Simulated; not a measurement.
## WSe2, response to strain

The reference is WSe2 (space group P6_3/mmc, No. 194; layered, stacked along the Cartesian z axis).

```yaml
crystal:
  lattice:
    - [3.27904, 0.00000, 0.00000]
    - [-1.63952, 2.83973, 0.00000]
    - [0.00000, 0.00000, 12.78623]
  atoms:
    - { symbol: W, position: [0.66667, 0.33333, 0.75000] }
    - { symbol: W, position: [0.33333, 0.66667, 0.25000] }
    - { symbol: Se, position: [0.66667, 0.33333, 0.38172] }
    - { symbol: Se, position: [0.33333, 0.66667, 0.88172] }
    - { symbol: Se, position: [0.33333, 0.66667, 0.61828] }
    - { symbol: Se, position: [0.66667, 0.33333, 0.11828] }
```

Cartesian axes are those of the cell as printed.

Strains are applied to the cell with all other cell strains held at zero (no Poisson relaxation), and any free atomic positions relax.

Calculations: PBE-D3(BJ), scalar-relativistic without spin-orbit coupling.

Notes on the quantities. pressure: mean of the normal stresses, compression positive; energy relative to the base: free energy F.

```tsv
change	pressure	energy relative to the base	electron mass	gap character
base	0.00 GPa	0 meV/atom	–	–
uniaxial strain ε_xx = −3.00 %	(withheld)	(withheld)	0.41 mₑ along x, 0.48 mₑ along y, 0.39 mₑ along z (off the special points)	indirect, Γ → Σ₀–Γ (41 % along)
uniaxial strain ε_xx = −2.40 %	2.19 GPa	+7.7 meV/atom	0.42 mₑ along x, 0.49 mₑ along y, 0.39 mₑ along z (off the special points)	indirect, Γ → Σ₀–Γ (41 % along)
uniaxial strain ε_xx = −1.80 %	1.61 GPa	(withheld)	0.43 mₑ along x, 0.49 mₑ along y, 0.40 mₑ along z (off the special points)	indirect, Γ → Σ₀–Γ (41 % along)
uniaxial strain ε_xx = −1.20 %	(withheld)	+1.9 meV/atom	0.45 mₑ along x, 0.50 mₑ along y, 0.41 mₑ along z (off the special points)	indirect, Γ → Σ₀–Γ (41 % along)
uniaxial strain ε_xx = −0.60 %	0.51 GPa	+0.5 meV/atom	0.47 mₑ along x, 0.53 mₑ along y, 0.39 mₑ along z (off the special points)	indirect, Γ → k = (1/3, -0.167, 0) in the run's primitive reciprocal basis (also on the Γ–Σ₀ line)
```

What belongs in the blanks?


- uniaxial strain ε_xx = −3.00 %, pressure: 2.80 GPa
- uniaxial strain ε_xx = −3.00 %, energy relative to the base: +12 meV/atom
- uniaxial strain ε_xx = −1.80 %, energy relative to the base: +4.3 meV/atom
- uniaxial strain ε_xx = −1.20 %, pressure: 1.05 GPa

Spin-orbit coupling, missing from the scalar runs, can matter with W. Effective masses come from finite differences of ±0.01 Å⁻¹. At −0.60 % the conduction-band edge is given at a point of the 12 × 12 × 3 k-mesh, in the other strained cells at a point of the band path between mesh points, so the jump in its position and masses between −0.60 % and −1.20 % is no clean effect of strain. Whether these cells are dynamically stable was not tested. Labels are those of the standard path for the cell's own space group.
